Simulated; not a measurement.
Starting structure for the (110) surface of zinc-blende AlAs in its 1x1 cell (cut with top plane Al + As, bottom plane Al + As).

```yaml
crystal:
  lattice:
    - [4.05074, 0.00000, 0.00000]
    - [0.00000, 5.72861, 0.00000]
    - [0.00000, 0.00000, 27.50000]
  atoms:
    - { symbol: Al, position: [0.50000, 0.50000, 0.35270] }
    - { symbol: As, position: [0.00000, 0.75000, 0.35270] }
    - { symbol: Al, position: [0.00000, 0.00000, 0.42635] }
    - { symbol: As, position: [0.50000, 0.25000, 0.42635] }
    - { symbol: Al, position: [0.50000, 0.50000, 0.50000] }
    - { symbol: As, position: [0.00000, 0.75000, 0.50000] }
    - { symbol: Al, position: [0.00000, 0.00000, 0.57365] }
    - { symbol: As, position: [0.50000, 0.25000, 0.57365] }
    - { symbol: Al, position: [0.50000, 0.50000, 0.64730] }
    - { symbol: As, position: [0.00000, 0.75000, 0.64730] }
```

All values below come from PBE (plane waves to 420 eV, PAW).

Model: 10-atom slab, Al5As5, 8.1 Å thick at the start (thin: gaps and levels are the slab's own), 6x4x1 mesh, Fermi-Dirac 0.025 eV, dipole correction, all atoms relaxed; start symmetry kept, larger cells not searched; no spin, no spin-orbit, no U.

**Question.** Which atoms move most when this structure relaxes, how far, and what energy is gained?

**Answer.** the energy falls by 1.48 eV. Moves over a fifth of the largest (Å, atoms counted from 1):

```
atom    Δx     Δy     Δz
----  ----  -----  -----
Al1   0.00   0.33   0.50
Al9   0.00   0.33  -0.50
As2   0.00   0.06  -0.22
As10  0.00   0.06   0.22
Al3   0.00  -0.15  -0.08
Al7   0.00  -0.15   0.08
As4   0.00  -0.14   0.01
As8   0.00  -0.14  -0.01
```

Path of the relaxation:

```tsv
step	E − E_final (eV)
1	1.480
2	0.563
3	0.121
4	0.003
5	0.000
6	0.000
```
